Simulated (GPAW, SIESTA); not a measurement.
A SIESTA input for a relaxation of cell and atoms of Cs (Fm-3m, 1 atom in the cell) (DFT, GGA PBE, numerical atomic orbitals DZP, PseudoDojo PBE standard norm-conserving potentials (rewritten from UPF to PSML)):

```
# files in the folder: Cs.psml (PseudoDojo PBE standard)
SystemName  Cs
SystemLabel siesta

NumberOfAtoms                1
NumberOfSpecies              1
%block ChemicalSpeciesLabel
  1 55 Cs
%endblock ChemicalSpeciesLabel
LatticeConstant              1.0 Ang
%block LatticeVectors
     0.000000000    3.948335000    3.948335000
     3.948335000    0.000000000    3.948335000
     3.948335000    3.948335000    0.000000000
%endblock LatticeVectors
AtomicCoordinatesFormat      Ang
%block AtomicCoordinatesAndAtomicSpecies
     0.000000000    0.000000000    0.000000000  1
%endblock AtomicCoordinatesAndAtomicSpecies

XC.functional                GGA
XC.authors                   PBE
PAO.BasisSize                DZP
PAO.EnergyShift              0.01 Ry
MeshCutoff                   300 Ry
%block kgrid.MonkhorstPack
   10   0   0  0.0
    0  10   0  0.0
    0   0  10  0.0
%endblock kgrid.MonkhorstPack
OccupationFunction           MP
OccupationMPOrder            0
ElectronicTemperature        272.0 meV

MaxSCFIterations             150
SCF.Mixer.Method             Broyden
SCF.Mixer.Weight             0.25
SCF.Mixer.History            8
SCF.DM.Tolerance             1.0E-04
Diag.ParallelOverK           true
MD.TypeOfRun                 Broyden
MD.Steps                     40
MD.MaxForceTol               0.02 eV/Ang
MD.VariableCell              true
MD.MaxStressTol              0.05 GPa
WriteForces                  true
```

Task: Write the same calculation as an input for GPAW.

Result: This is the input that was run; spellings and numerical settings could be chosen otherwise.

```python
from ase import Atoms
from ase.filters import FrechetCellFilter
from ase.optimize import LBFGS
from ase.units import GPa
from gpaw import GPAW, PW

atoms = Atoms(['Cs'],
              cell=[[0.000000, 3.948335, 3.948335],
                    [3.948335, 0.000000, 3.948335],
                    [3.948335, 3.948335, 0.000000]],
              scaled_positions=[[0.000000, 0.000000, 0.000000]],
              pbc=True)

calc = GPAW(mode=PW(600),
            xc='PBE',
            kpts={'size': (10, 10, 10), 'gamma': True},
            occupations={'name': 'methfessel-paxton', 'width': 0.272, 'order': 0},
            nbands=-5,
            convergence={'density': 1e-05},
            symmetry={'symmorphic': False, 'tolerance': 0.0005},
            maxiter=120)

atoms.calc = calc

target = FrechetCellFilter(atoms)

opt = LBFGS(target, logfile='-')
converged = opt.run(fmax=0.05, steps=40)
print('Relaxation converged:', converged)
print('Cell:', atoms.cell.cellpar().round(4))
print(atoms.get_scaled_positions().round(5))

energy = atoms.get_potential_energy()
print('Energy (eV):', round(energy, 6))
forces = atoms.get_forces()
print('Forces (eV/Ang):')
print(forces.round(5))
stress = atoms.get_stress()
print('Stress (GPa, Voigt):', (stress / GPa).round(4))
```

Basis settings and potentials, where a program has them, do not carry over. This input uses DFT PBE, plane waves, GPAW PAW datasets PBE (gpaw-data 1.0.1).

The starting cell comes from a database of computed structures (which also holds hypothetical and non-ambient phases and stackings), without a prior relaxation at this level.
